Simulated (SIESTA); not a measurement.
A self-consistent single point of CdSe (F-43m, 2 atoms in the cell) with SIESTA

Computed with SIESTA with LDA PW92, numerical atomic orbitals DZP, PseudoDojo LDA standard norm-conserving potentials (rewritten from UPF to PSML).

This input was run:

```
# files in the folder: Cd.psml Se.psml (PseudoDojo LDA standard)
SystemName  CdSe
SystemLabel CdSe

NumberOfAtoms                2
NumberOfSpecies              2
%block ChemicalSpeciesLabel
  1 48 Cd
  2 34 Se
%endblock ChemicalSpeciesLabel
LatticeConstant              1.0 Bohr
%block LatticeVectors
     0.000000000    5.745003635    5.745003635
     5.745003635    0.000000000    5.745003635
     5.745003635    5.745003635    0.000000000
%endblock LatticeVectors
AtomicCoordinatesFormat      ScaledCartesian
%block AtomicCoordinatesAndAtomicSpecies
     0.000000000    0.000000000    0.000000000  1
     2.872501817    2.872501817    2.872501817  2
%endblock AtomicCoordinatesAndAtomicSpecies

XC.functional                LDA
XC.authors                   PW92
PAO.BasisSize                DZP
PAO.EnergyShift              0.005 Ry
MeshCutoff                   300 Ry
%block kgrid.MonkhorstPack
    7   0   0  0.0
    0   7   0  0.0
    0   0   7  0.0
%endblock kgrid.MonkhorstPack
OccupationFunction           FD
ElectronicTemperature        0.01 eV

MaxSCFIterations             150
SCF.Mixer.Method             Broyden
SCF.Mixer.Weight             0.25
SCF.Mixer.History            8
SCF.DM.Tolerance             1.0E-04
Diag.ParallelOverK           true
WriteForces                  true
Charge.Mulliken              end
```

Log, with long lists cut:

```
reinit: Reading from file input.fdf

reinit: System Name: CdSe
reinit: System Label: CdSe

coor:   Atomic-coordinates input format  =     Cartesian coordinates
coor:                                          (in units of alat)

siesta: Atomic coordinates (Bohr) and species
siesta:      0.00000   0.00000   0.00000  1        1
siesta:      2.87250   2.87250   2.87250  2        2

siesta: System type = bulk

initatomlists: Number of atoms, orbitals, and projectors:      2    37    36

siesta: ******************** Simulation parameters ****************************
redata: Spin configuration                          = none
redata: Time-Reversal Symmetry                      = T
redata: Number of Atomic Species                    =        2
redata: Mesh Cutoff                                 =   300.0000 Ry
redata: Net charge of the system                    =     0.0000 |e|
redata: Min. number of SCF Iter                     =        0
redata: Max. number of SCF Iter                     =      150
redata: SCF convergence failure will abort job
redata: SCF mix quantity                            = Hamiltonian
redata: Mix DM or H after convergence               =   F
redata: Recompute H after scf cycle                 =   F
redata: Mix DM in first SCF step                    =   T
redata: No kicks to SCF
redata: DM Mixing Weight for Kicks                  =     0.5000
redata: Require Harris convergence for SCF          =   F
redata: Harris energy tolerance for SCF             =     0.000100 eV
redata: Require DM convergence for SCF              =   T
redata: DM tolerance for SCF                        =     0.000100
redata: Require EDM convergence for SCF             =   F
redata: EDM tolerance for SCF                       =     0.001000 eV
redata: Require H convergence for SCF               =   T
redata: Hamiltonian tolerance for SCF               =     0.001000 eV
redata: Require (free) Energy convergence for SCF   =   F
redata: (free) Energy tolerance for SCF             =     0.000100 eV
redata: Using DFT-D3 dispersion                     =   F
redata: Using Saved Data (generic)                  =   F
redata: Method of Calculation                       = Diagonalization
redata: Electronic Temperature                      =   116.0452 K
redata: Number of TDED substeps                     =        3
redata: Dynamics option                             = Single-point calculation
redata: Save all siesta data in one NC              =   F
redata: ***********************************************************************

%block SCF.Mixers
  Broyden
%endblock SCF.Mixers

%block SCF.Mixer.Broyden
  # Mixing method
  method broyden

  # Mixing options
  weight 0.2500
  weight.linear 0.2500
  weight.prime 0.2500
  history 8
%endblock SCF.Mixer.Broyden

DM_history_depth set to one: no extrapolation allowed by default for geometry relaxation
Size of DM history Fstack: 1
Total number of electrons:    36.000000
Total ionic charge:    36.000000

* ProcessorY, Blocksize:    1  38

* Orbital distribution balance (max,min):    37    37

 Kpoints in:          196 . Kpoints trimmed:          172

siesta: k-grid: Number of k-points = 172
siesta: k-points from Monkhorst-Pack grid
siesta: k-cutoff (effective) =    15.048 Ang
siesta: k-point supercell and displacements
siesta: k-grid:     7     0     0      0.000
siesta: k-grid:     0     7     0      0.000
siesta: k-grid:     0     0     7      0.000

diag: Algorithm                                     = D&C
diag: Parallel over k                               =   F
diag: Use parallel 2D distribution                  =   F
diag: Parallel block-size                           = 38
diag: Parallel distribution                         =     1 x     1
diag: Used triangular part                          = Lower
diag: Absolute tolerance                            =  0.100E-15
diag: Orthogonalization factor                      =  0.100E-05
diag: Memory factor                                 =  1.0000

superc: Internal auxiliary supercell:     5 x     5 x     5  =     125
superc: Number of atoms, orbitals, and projectors:    250   4625   4500

                        Single-point calculation

superc: Internal auxiliary supercell:     5 x     5 x     5  =     125
superc: Number of atoms, orbitals, and projectors:    250   4625   4500

outcell: Unit cell vectors (Ang):
        0.000000    3.040125    3.040125
        3.040125    0.000000    3.040125
        3.040125    3.040125    0.000000

outcell: Cell vector modules (Ang)   :    4.299386    4.299386    4.299386
outcell: Cell angles (23,13,12) (deg):     60.0000     60.0000     60.0000
outcell: Cell volume (Ang**3)        :     56.1959
new_DM -- step:     1
Initializing Density Matrix...

Attempting to read DM from file... Failed...
DM filled with atomic data:

InitMesh: MESH = 40 x 40 x 40 = 64000
InitMesh: Mesh cutoff (required, used) =   300.000   358.840 Ry

stepf: Fermi-Dirac step function

        iscf     Eharris(eV)        E_KS(eV)     FreeEng(eV)     dDmax    Ef(eV) dHmax(eV)
   scf:    1    -8058.934944    -8064.868886    -8064.868886  1.466792 -4.177236  9.847463
   scf:    2    -8067.596404    -8066.448715    -8066.448715  0.224193 -4.120155  3.824255
   scf:    3    -8066.809441    -8066.696940    -8066.696940  0.129103 -4.308254  0.525724
   scf:    4    -8066.694327    -8066.697258    -8066.697258  0.029762 -4.566145  0.394634
   scf:    5    -8066.700505    -8066.699043    -8066.699043  0.007400 -4.505491  0.201375
   scf:    6    -8066.699853    -8066.699473    -8066.699473  0.003664 -4.483347  0.126519
   scf:    7    -8066.699889    -8066.699710    -8066.699710  0.003753 -4.459254  0.046330
   scf:    8    -8066.699766    -8066.699743    -8066.699743  0.001552 -4.449100  0.012623
   scf:    9    -8066.699747    -8066.699746    -8066.699746  0.000470 -4.445806  0.001843
   scf:   10    -8066.699746    -8066.699746    -8066.699746  0.000076 -4.445226  0.000770

SCF Convergence by DM+H criterion
max |DM_out - DM_in|         :     0.0000764001
max |H_out - H_in|      (eV) :     0.0007698375
SCF cycle converged after 10 iterations

Using DM_out to compute the final energy and forces

siesta: E_KS(eV) =            -8066.6997

siesta: E_KS - E_eggbox =     -8066.6997

siesta: Atomic forces (eV/Ang):
     1   -0.000000   -0.000000   -0.000000
     2   -0.000000   -0.000000    0.000000
   Tot   -0.000000   -0.000000    0.000000
   Max    0.000000
   Res    0.000000    sqrt( Sum f_i^2 / 3N )
   Max    0.000000    constrained

Stress tensor Voigt[x,y,z,yz,xz,xy] (kbar):       16.53       16.53       16.53       -0.00       -0.00       -0.00
(Free)E + p*V (eV/cell)    -8067.2797
Target enthalpy (eV/cell)    -8066.6997

siesta: Program's energy decomposition (eV):
siesta: Ebs     =     -1332.144287
siesta: Eions   =     10383.168502
siesta: Ena     =      1071.499175
siesta: Ekin    =      3806.569645
siesta: Enl     =     -1284.886636
siesta: Eso     =         0.000000
siesta: Edftu   =         0.000000
siesta: DEna    =        26.943349
siesta: DUscf   =         0.716410
siesta: DUext   =         0.000000
siesta: Ex      =     -1206.767358
siesta: Ec      =       -97.605828
siesta: Exc     =     -1304.373186
siesta: Eharris =     -8066.699746
siesta: Etot    =     -8066.699746
siesta: FreeEng =     -8066.699746

siesta: Stress tensor (static) (eV/Ang**3):
siesta:     0.010320   -0.000000   -0.000000
siesta:    -0.000000    0.010320   -0.000000
siesta:    -0.000000   -0.000000    0.010320

siesta: Cell volume =         56.195859 Ang**3

siesta: Pressure (static):
siesta:                Solid            Molecule  Units
siesta:          -0.00011240         -0.00011240  Ry/Bohr**3
siesta:          -0.01032000         -0.01031999  eV/Ang**3
siesta:         -16.53445547        -16.53445461  kBar

mulliken: Atomic and Orbital Populations:

Species: Cd
Atom  Qatom  Qorb
               4s      5s      5s      4py     4pz     4px     5py     5pz
               5px     4dxy    4dyz    4dz2    4dxz    4dx2-y2 4dxy    4dyz
               4dz2    4dxz    4dx2-y2
   1 19.798   1.978   0.757   0.019   2.000   2.000   2.000   0.388   0.388
              0.388   1.914   1.914   1.902   1.914   1.902   0.065   0.065

              0.070   0.065   0.070

Species: Se
Atom  Qatom  Qorb
               4s      4s      4py     4pz     4px     4py     4pz     4px
               3dxy    3dyz    3dz2    3dxz    3dx2-y2 4dxy    4dyz    4dz2
               4dxz    4dx2-y2
   2 16.202   1.681   0.093   1.250   1.250   1.250   0.170   0.170   0.170
              2.001   2.001   2.001   2.001   2.001   0.039   0.039   0.024

              0.039   0.024

mulliken: Qtot =       36.000

Mulliken Atomic Populations:
Atom #   charge [q] valence [e]  Species
     1     0.202037   19.797963  Cd
     2    -0.202037   16.202037  Se
 Total    -0.000000
```

The run converged in 10 iterations.

The starting cell has typed, rounded lattice constants, without a prior relaxation at this level. Its lattice was rescaled by up to half a per cent. Values carry the incompleteness of an atom-centred basis.
